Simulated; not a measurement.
Terminations of the (110) surface of germanium, measured from the surface 'H on every dangling bond'. Atoms come from or go to: B: alpha boron, Cl: ½ Cl2(g), Ga: alpha gallium, Ge: germanium, H: ½ H2(g), P: black phosphorus, Si: silicon, Sn: beta tin. ΔE is the energy of forming the row's surface from that one (negative: more stable at these reservoirs); the vacuum level's shift is aligned on the shared bottom. No zero-point or thermal terms. These are constructed structures in small cells; real faces may alloy, dewet or reconstruct in larger ones, and not all known structures of the face are among them. Slabs of about 16 Å with all that they carry, Fermi-Dirac smearing of 0.025 eV. Bottom of the slabs: built like the top, H on every dangling bond, free. Relaxed from the named starts with such symmetry as they have, on meshes of like density; with Si on all surface atoms and no caps, and in the two Cl-capped rows with Si on whole layers, this symmetry holds like top atoms level, so that these surfaces could not buckle and may lie above their lowest states; energies extrapolated to zero smearing; no spin-orbit coupling, no U. Spin-polarised runs, if any, are marked in brackets, and their order is one that fits the cell; the others ran without spin. Where a second, spin-polarised start was run, the lower counts. A dash marks a value that is undefined for that row (no clear gap, or no work function of a gapped slab) or was not read reliably on its mesh.

Calculation: PBE (plane waves to 420 eV, PAW).

```tsv
surface	atoms added per 1x1	ΔE per 1x1 (eV)	shift of the vacuum level (eV)	work function (eV)
P on one of 2 atoms under the surface, no caps (like top atoms buckled by 0.9 Å) [spin start, no net moment]	-1 Ge, -2 H, +1 P	1.04	0.19	4.15
Ga on one of 2 surface atoms (three bonds, no cap there), H on every dangling bond elsewhere	+1 Ga, -1 Ge, -1 H	?	-0.23	–
Si on the surface atoms and those under them, Cl on every dangling bond	+2 Cl, -4 Ge, -2 H, +4 Si	?	1.19	–
Si on all atoms bonded under the surface atoms, Cl on every dangling bond	+2 Cl, -2 Ge, -2 H, +2 Si	-2.41	1.82	–
Si on all surface atoms, no caps	-2 Ge, -2 H, +2 Si	?	0.45	4.70
Sn on one of 2 atoms of the third shell, Cl on every dangling bond (like top atoms buckled by 0.7 Å)	+2 Cl, -1 Ge, -2 H, +1 Sn	-2.33	1.78	–
Si on one of 2 surface atoms, no caps	-1 Ge, -2 H, +1 Si	1.22	0.31	4.72
Si on one of 2 atoms of the third shell, H on every dangling bond	-1 Ge, +1 Si	0.07	-0.01	–
Ga on one of 2 atoms under the surface, H on every dangling bond [spin start, no net moment]	+1 Ga, -1 Ge	0.41	0.59	5.21
B on one of 2 atoms under the surface, Cl on every dangling bond (like top atoms buckled by 0.5 Å) [spin start, no net moment]	+1 B, +2 Cl, -1 Ge, -2 H	-1.23	1.99	6.59
H on every dangling bond	none	0.00	0.00	–
Ga on one of 2 atoms of the third shell, H on every dangling bond [spin start, no net moment]	+1 Ga, -1 Ge	0.36	0.34	5.03
```

### Question
Some entries are withheld; supply them.

### Answer

- Ga on one of 2 surface atoms (three bonds, no cap there), H on every dangling bond elsewhere, ΔE per 1x1 (eV): 0.28
- Si on the surface atoms and those under them, Cl on every dangling bond, ΔE per 1x1 (eV): -3.06
- Si on all surface atoms, no caps, ΔE per 1x1 (eV): 1.77
